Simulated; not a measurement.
**Refining one setting for Ru2N (P-62m, 9 atoms in the cell)**

```
CELL_PARAMETERS angstrom
      5.61984     0.00000     0.00000
     -2.80992     4.86693     0.00000
      0.00000     0.00000     3.28661
ATOMIC_POSITIONS crystal
  Ru 0.25600 0.00000 0.00000
  Ru 0.00000 0.25600 0.00000
  Ru 0.74400 0.74400 0.00000
  Ru 0.58900 0.00000 0.50000
  Ru 0.00000 0.58900 0.50000
  Ru 0.41100 0.41100 0.50000
  N  0.00000 0.00000 0.50000
  N  0.33333 0.66667 0.00000
  N  0.66667 0.33333 0.00000
```

Method: PBE (plane waves, PAW).

The starting cell was generated: these elements placed on a structure prototype, without a prior relaxation; it need not be a known phase or ordering of this composition. Spin polarisation is off; with an odd number of electrons in the cell that forces a metal, and a magnetic state may lie lower. In the base run, with a pressure of about 45 GPa the cell is away from its equilibrium volume at this level. In the base run, forces exceed 1 eV/Å. The program's pressure includes its estimate of the finite-basis (Pulay) stress. The base run is the row 4 4 5; without a gap its mesh is coarse (it stands for a supercell whose shortest vector is 16 Å).

Held fixed: basis.ecutwfc = 420 eV; hamiltonian.xc = pbe; hamiltonian.pseudopotentials = {kind: paw} (the program's default PAW files); scf.occupations.method = gaussian; scf.occupations.width = 0.272 eV.

ΔF is the free energy per atom less that of the last row (17 17 24).

```
kpoints.mp_grid.grid  ΔF (meV/atom)  pressure (GPa)  largest force (eV/Å)  k-points  iterations
--------------------  -------------  --------------  --------------------  --------  ----------
1 1 1                        -637.4           29.85                 1.767         1           8
1 1 2                        -274.4           42.01                 0.919         2           7
2 2 3                          42.5           46.54                 1.484         4           7
3 3 4                          -6.8           44.64                 1.889         9           7
3 3 5                          -3.3           44.89                 1.811         9           6
4 4 5                         -0.67           44.98                 1.822        12           6
4 4 6                          -2.4           44.77                 1.813        16           6
5 5 7                         -0.10           44.84                 1.829        20           6
6 6 8                          0.19           44.89                 1.829        35           6
7 7 10                         0.16           44.89                 1.818        48           6
8 8 11                        -0.02           44.87                 1.813        60           6
9 9 13                        -0.01           44.86                 1.816        84           6
11 11 16                       0.00           44.86                 1.816       144           6
13 13 20                       0.00           44.86                 1.816       231           6
17 17 24                       0.00           44.86                 1.816       429           6
```

Largest force within 0.02 eV/Å of the last row: from kpoints.mp_grid.grid = 3 3 5 on; the one before it is off by 0.073 eV/Å. The value it settles on is 1.816 eV/Å at this level of theory and with the other settings as held.

Pressure within 0.05 GPa of the last row: from kpoints.mp_grid.grid = 5 5 7 on; the one before it is off by 0.099 GPa. The value it settles on is 44.86 GPa at this level of theory and with the other settings as held.

Keys are those of the program.
